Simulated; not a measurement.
A 55-atom cell of Al interstitial in CoAl (Pm-3m), charge 0, off equilibrium (a step of a relaxation). Computed with PBE, PAW (plane waves to 420 eV). 4×4×4 shifted k-points, no spin polarisation. The relaxation began from host sites. No random moves were made, so the site's symmetry is held. Other starts of this defect can end lower.

```
55
Lattice="8.556 0.000 0.000 0.000 8.556 0.000 0.000 0.000 8.556" Properties=species:S:1:pos:R:3 pbc="T T T"
Al     0.000    -0.365    -0.468
Co     1.850     1.684     1.426
Al     0.000    -0.365     3.319
Co     1.416     1.413     4.245
Al     0.000     0.012     5.704
Co     1.416     1.413     7.162
Al     0.000     2.892     0.019
Co     1.463     4.304     1.426
Al     0.000     2.892     2.833
Co     1.425     4.271     4.287
Al     0.000     2.828     5.704
Co     1.425     4.271     7.121
Al     0.000     5.651     0.006
Co     1.347     7.234     1.426
Al     0.000     5.651     2.846
Co     1.535     7.024     4.368
Al     0.000     5.662     5.704
Co     1.535     7.024     7.039
Al     2.858     0.004    -0.011
Co     4.278     1.430     1.426
Al     2.858     0.004     2.863
Co     4.278     1.421     4.295
Al     2.862     0.013     5.704
Co     4.278     1.421     7.112
Al     2.920     2.936    -0.089
Co     4.278     4.318     1.426
Al     2.920     2.936     2.941
Co     4.278     4.299     4.300
Al     2.838     2.830     5.704
Co     4.278     4.299     7.108
Al     2.853     5.728     0.019
Co     4.278     7.158     1.426
Al     2.853     5.728     2.833
Co     4.278     7.127     4.278
Al     2.901     5.647     5.704
Co     4.278     7.127     7.130
Al     5.698     0.004    -0.011
Co     6.705     1.684     1.426
Al     5.698     0.004     2.863
Co     7.140     1.413     4.245
Al     5.694     0.013     5.704
Co     7.140     1.413     7.162
Al     5.636     2.936    -0.089
Co     7.093     4.304     1.426
Al     5.636     2.936     2.941
Co     7.130     4.271     4.287
Al     5.717     2.830     5.704
Co     7.130     4.271     7.121
Al     5.702     5.728     0.019
Co     7.208     7.234     1.426
Al     5.702     5.728     2.833
Co     7.020     7.024     4.368
Al     5.655     5.647     5.704
Co     7.020     7.024     7.039
Al     0.000     0.804     1.426
```

### Question
Which atoms (counted from 1) feel the largest forces, and how much energy is still released between this step and the end of the relaxation?

### Answer

```csv
atom,Fx,Fy,Fz,size (eV/Å)
Al55,0.00,-0.21,0.00,0.21
Al1,0.00,0.09,0.11,0.15
Al3,0.00,0.09,-0.11,0.15
```
From this step on, relaxation lowers the energy by only 0.003 eV; nearly all of the 19.6 eV gained since the unrelaxed start has already been released.
